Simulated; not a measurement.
A self-consistent single point of GeTe (R3m, 2 atoms in the cell) with the unnamed code.

Method of the run: PBE (plane waves, PAW; the unnamed code).

```xyz
2
Lattice="2.1008 1.2129 3.6901 -2.1008 1.2129 3.6901 0.0000 -2.4258 3.6901" Properties=species:S:1:pos:R:3 pbc="T T T"
Ge     0.0000     0.0000    11.0342
Te     0.0000     0.0000     5.8537
```

Reference input (self-consistent single point, DFT, PBE, plane waves, default PAW files): basis.ecutwfc = 30.9 Ry; kpoints.mp_grid.grid = 7 7 7; hamiltonian.xc = pbe; hamiltonian.pseudopotentials = {kind: paw} (the program's default PAW files); scf.occupations.method = fixed. This run's input differs from it in these lines:

Unnamed-code input:
```diff
@@ -13,3 +13,3 @@
   mp_grid:
-    grid: [7, 7, 7]
+    grid: [4, 4, 4]
 hamiltonian:
```

Output, abridged:

```
SCF iter   1: F=—  HF=-11275.160573 eV  |F-HF|=—  |Δ(HF+E_count)|=         —  Δρ=1.32e-3  dr2=1.23e-3  ethr=1.77e-3  ⟨swp⟩=4.9  Hψ=1038  notcnv=0  defer=24
all-band conjugate gradients solve this SCF's bands
preconditioner: auto → none
SCF iter   2: F=—  HF=-11275.159496 eV  |F-HF|=—  |Δ(HF+E_count)|=   1.08e-3  Δρ=6.02e-4  dr2=1.33e-4  ethr=4.10e-6  ⟨swp⟩=2.1  Hψ=574  notcnv=0  defer=25
SCF iter   3: F=—  HF=-11275.159584 eV  |F-HF|=—  |Δ(HF+E_count)|=   8.81e-5  Δρ=2.70e-4  dr2=2.78e-5  ethr=4.43e-7  ⟨swp⟩=2.0  Hψ=376  notcnv=0  defer=25
SCF iter   4: F=—  HF=-11275.159617 eV  |F-HF|=—  |Δ(HF+E_count)|=   3.34e-5  Δρ=6.75e-5  dr2=3.31e-6  ethr=9.26e-8  ⟨swp⟩=2.0  Hψ=377  notcnv=0  defer=12
iter 5 did not close the SCF: its close was put off for the readings that it lacked (scf_convergence_deferred on its scf_iter line)
SCF iter   5: F=-11275.159617 eV  HF=-11275.159617 eV  |F-HF|=1.14e-7  |Δ(HF+E_count)|=   3.29e-7  Δρ=1.49e-5  dr2=9.10e-8  ethr=1.10e-8  ⟨swp⟩=2.5  Hψ=415  notcnv=0  defer=12
SCF iter   6: F=-11275.159617 eV  HF=-11275.159617 eV  |F-HF|=9.22e-9  |Δ(HF+E_count)|=   1.33e-7  Δρ=4.62e-6  dr2=5.72e-9  ethr=3.03e-10  ⟨swp⟩=6.0  Hψ=1345  notcnv=0
SCF 1 converged in 6 iterations: F = -11275.159617 eV  dr2 = 5.72e-9
Free energy (F): -11275.159617 eV
Internal energy: -11275.159617 eV  (E = F + TS)
E sigma→0 (E₀):  -11275.159617 eV
Fermi energy:    8.431058 eV
--- Forces (eV/Å), atoms counted from 1 ---
  atom   1  Ge     0.00000000     0.00000001    -0.24587345
  atom   2  Te     0.00000000    -0.00000001     0.24585914
--- Stress (GPa, compression-positive) ---
        0.405944       0.000000       0.000000
        0.000000       0.405944       0.000000
       -0.000000       0.000000      -0.972040
  P = ⅓ Tr σ = -0.0534 GPa (-0.534 kbar)
  The stress holds the Pulay correction. Without it, at fixed plane waves, as pw.x and ABINIT print it: P = -0.0783 GPa
```

The run converged in 6 iterations. Against the reference run the free energy falls by 14.6 meV/atom, the pressure goes from 0.03 to -0.05 GPa, the zz stress (positive for compression) goes from -0.49 to -0.97 GPa, the largest force goes from 0.052 to 0.246 eV/Å and the gap on the mesh goes from 0.721 to 0.778 eV. The full log also holds: “iter 5 did not close the SCF: its close was put off for the readings that it lacked (scf_convergence_deferred on its scf_iter line)”.

The starting cell comes from a database of computed structures (which also holds hypothetical and non-ambient phases and stackings), without a prior relaxation at this level. Its lattice was rescaled by up to half a per cent. One atom was moved a little off its site on purpose. Spin-orbit coupling is off. The unnamed code's pressure includes its estimate of the finite-basis (Pulay) stress. Another mesh or the band path of this cell gives a smaller gap, so this value is not converged in the mesh.
